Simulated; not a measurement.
Start of a relaxation of polar orthorhombic HfO2 with two Y and one O vacancy, 48 sites, prepared with a machine-learned potential:

```yaml
crystal:
  lattice:
    - [10.58774, 0.00000, 0.00000]
    - [0.00000, 10.13816, 0.00000]
    - [0.00000, 0.00000, 5.10122]
  atoms:
    - { symbol: Y, position: [0.25350, 0.38340, 0.28190] }
    - { symbol: Hf, position: [0.26594, 0.86827, 0.25327] }
    - { symbol: Hf, position: [0.76552, 0.36517, 0.26461] }
    - { symbol: Hf, position: [0.76962, 0.86453, 0.26485] }
    - { symbol: Y, position: [0.49276, 0.37706, 0.75890] }
    - { symbol: Hf, position: [0.48291, 0.86162, 0.75905] }
    - { symbol: Hf, position: [0.98215, 0.36696, 0.75448] }
    - { symbol: Hf, position: [0.98188, 0.86537, 0.75860] }
    - { symbol: Hf, position: [0.22152, 0.12309, 0.73438] }
    - { symbol: Hf, position: [0.23005, 0.64058, 0.75728] }
    - { symbol: Hf, position: [0.73633, 0.13001, 0.77458] }
    - { symbol: Hf, position: [0.73476, 0.63529, 0.75505] }
    - { symbol: Hf, position: [0.01436, 0.13818, 0.24990] }
    - { symbol: Hf, position: [0.01494, 0.63559, 0.25362] }
    - { symbol: Hf, position: [0.52638, 0.12133, 0.29578] }
    - { symbol: Hf, position: [0.51869, 0.63283, 0.25623] }
    - { symbol: O, position: [0.43789, 0.46170, 0.15372] }
    - { symbol: O, position: [0.43113, 0.97593, 0.10662] }
    - { symbol: O, position: [0.93466, 0.46366, 0.11629] }
    - { symbol: O, position: [0.93349, 0.97042, 0.10578] }
    - { symbol: O, position: [0.31213, 0.47382, 0.65708] }
    - { symbol: O, position: [0.31761, 0.96001, 0.61084] }
    - { symbol: O, position: [0.81744, 0.46552, 0.61161] }
    - { symbol: O, position: [0.82000, 0.96732, 0.61468] }
    - { symbol: O, position: [0.06974, 0.02531, 0.59528] }
    - { symbol: O, position: [0.06741, 0.53013, 0.59803] }
    - { symbol: O, position: [0.57209, 0.02810, 0.63324] }
    - { symbol: O, position: [0.57821, 0.54698, 0.59562] }
    - { symbol: O, position: [0.18857, 0.04089, 0.10960] }
    - { symbol: O, position: [0.17439, 0.55435, 0.10231] }
    - { symbol: O, position: [0.68611, 0.02694, 0.12803] }
    - { symbol: O, position: [0.68305, 0.52629, 0.09393] }
    - { symbol: O, position: [0.12089, 0.26088, 0.51065] }
    - { symbol: O, position: [0.13176, 0.76928, 0.49947] }
    - { symbol: O, position: [0.64407, 0.26057, 0.51963] }
    - { symbol: O, position: [0.63554, 0.77635, 0.50460] }
    - { symbol: O, position: [0.11684, 0.26383, 0.99412] }
    - { symbol: O, position: [0.11531, 0.78220, 0.00402] }
    - { symbol: O, position: [0.60995, 0.25279, 0.03129] }
    - { symbol: O, position: [0.61719, 0.76629, 0.00408] }
    - { symbol: O, position: [0.36599, 0.73619, 0.00157] }
    - { symbol: O, position: [0.86440, 0.23374, 0.01078] }
    - { symbol: O, position: [0.86759, 0.73170, 0.01289] }
    - { symbol: O, position: [0.37681, 0.21641, 0.51488] }
    - { symbol: O, position: [0.38564, 0.73244, 0.49686] }
    - { symbol: O, position: [0.88472, 0.22854, 0.51035] }
    - { symbol: O, position: [0.88348, 0.73075, 0.51450] }
```

The numbers are results of PBE (plane waves to 420 eV, PAW), not measurements. No spin–orbit coupling. Its k-point mesh 2×2×4, Fermi–Dirac width 0.01 eV.

Held fixed: nothing of the cell; free forces relaxed under 0.03 eV/Å.

Q: What does it relax into, and how much energy is released?

A: The energy falls by 1.948 eV. The crystal doesn't stay in the polar orthorhombic phase: its cell shears into a monoclinic-like one, so the energy released includes this change of phase. With the dopants and the vacancy, the end has space group P1.

```yaml
crystal:
  lattice:
    - [10.71472, -0.01224, 0.92485]
    - [-0.01172, 10.49063, 0.01231]
    - [0.44560, 0.00619, 5.19545]
  atoms:
    - { symbol: Y, position: [0.26441, 0.40066, 0.36014] }
    - { symbol: Hf, position: [0.27395, 0.89171, 0.30897] }
    - { symbol: Hf, position: [0.77072, 0.39832, 0.31089] }
    - { symbol: Hf, position: [0.77111, 0.89829, 0.31649] }
    - { symbol: Y, position: [0.49268, 0.36775, 0.76491] }
    - { symbol: Hf, position: [0.47999, 0.85330, 0.76175] }
    - { symbol: Hf, position: [0.97541, 0.35537, 0.76692] }
    - { symbol: Hf, position: [0.97505, 0.85225, 0.76735] }
    - { symbol: Hf, position: [0.21674, 0.12633, 0.74725] }
    - { symbol: Hf, position: [0.22505, 0.64913, 0.77244] }
    - { symbol: Hf, position: [0.72454, 0.14518, 0.77006] }
    - { symbol: Hf, position: [0.72960, 0.64772, 0.75916] }
    - { symbol: Hf, position: [0.01773, 0.11045, 0.31506] }
    - { symbol: Hf, position: [0.01988, 0.60381, 0.31467] }
    - { symbol: Hf, position: [0.52052, 0.10176, 0.32374] }
    - { symbol: Hf, position: [0.51971, 0.60582, 0.31023] }
    - { symbol: O, position: [0.44661, 0.45890, 0.13954] }
    - { symbol: O, position: [0.45213, 0.95818, 0.10754] }
    - { symbol: O, position: [0.94489, 0.46505, 0.10489] }
    - { symbol: O, position: [0.95093, 0.96965, 0.09744] }
    - { symbol: O, position: [0.36230, 0.51648, 0.61968] }
    - { symbol: O, position: [0.36082, 0.99616, 0.58567] }
    - { symbol: O, position: [0.86347, 0.50321, 0.58724] }
    - { symbol: O, position: [0.86150, 0.00585, 0.58845] }
    - { symbol: O, position: [0.11086, 0.99511, 0.58337] }
    - { symbol: O, position: [0.10449, 0.50271, 0.60836] }
    - { symbol: O, position: [0.61187, 0.99744, 0.59703] }
    - { symbol: O, position: [0.62476, 0.50778, 0.56361] }
    - { symbol: O, position: [0.20774, 0.05003, 0.11255] }
    - { symbol: O, position: [0.19181, 0.54013, 0.10491] }
    - { symbol: O, position: [0.69706, 0.03630, 0.11231] }
    - { symbol: O, position: [0.69740, 0.53387, 0.08527] }
    - { symbol: O, position: [0.12327, 0.24646, 0.50719] }
    - { symbol: O, position: [0.13517, 0.75516, 0.49321] }
    - { symbol: O, position: [0.64008, 0.25062, 0.48842] }
    - { symbol: O, position: [0.63722, 0.75881, 0.48759] }
    - { symbol: O, position: [0.06711, 0.22788, 0.99025] }
    - { symbol: O, position: [0.04636, 0.71854, 0.98282] }
    - { symbol: O, position: [0.54543, 0.20621, 0.99550] }
    - { symbol: O, position: [0.54905, 0.70973, 0.96563] }
    - { symbol: O, position: [0.29926, 0.79138, 0.96948] }
    - { symbol: O, position: [0.80257, 0.28341, 0.97632] }
    - { symbol: O, position: [0.79929, 0.79002, 0.97653] }
    - { symbol: O, position: [0.36811, 0.23903, 0.56935] }
    - { symbol: O, position: [0.38701, 0.74996, 0.48197] }
    - { symbol: O, position: [0.88394, 0.24850, 0.49044] }
    - { symbol: O, position: [0.88578, 0.74821, 0.49226] }
```
